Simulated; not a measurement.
Base system: TiB2 (space group P6/mmm, No. 191; a = 3.017 Å, c = 3.185 Å). Axes: x lies along a and z along c of the hexagonal cell.

Computed with plane-wave PAW DFT at the PBEsol level (unnamed code 420 eV), without spin-orbit coupling.

One change was made to it. Results:

| quantity | base | after |
|---|---|---|
| energy relative to the base (free energy F) | 0 meV/atom | +11 meV/atom |
| band gap | zero | zero |
| pressure | 0.0 GPa | 11.5 GPa |

Question: Which of these changes matches the shifts?
A. biaxial strain +2.11 %, plane normal [001]
B. isotropic strain −1.32 %
C. isotropic strain −4.19 %
D. 1 GPa uniaxial tension along z
E. uniaxial strain ε_yy = +0.44 %

Answer: B, isotropic strain −1.32 %. For comparison, the energy relative to the base in the other runs: 1 GPa uniaxial tension along z gives +0.1 meV/atom; uniaxial strain ε_yy = +0.44 % gives +0.3 meV/atom; isotropic strain −4.19 % gives +125 meV/atom.

For a metal this mesh is rough: anisotropic stresses are uncertain by several tenths of a GPa, and small strain energies follow. Relaxations keep the symmetry that start and load share; stability was not tested. So far from ambient conditions the real material may have changed phase. Run without spin polarisation: TiB2.
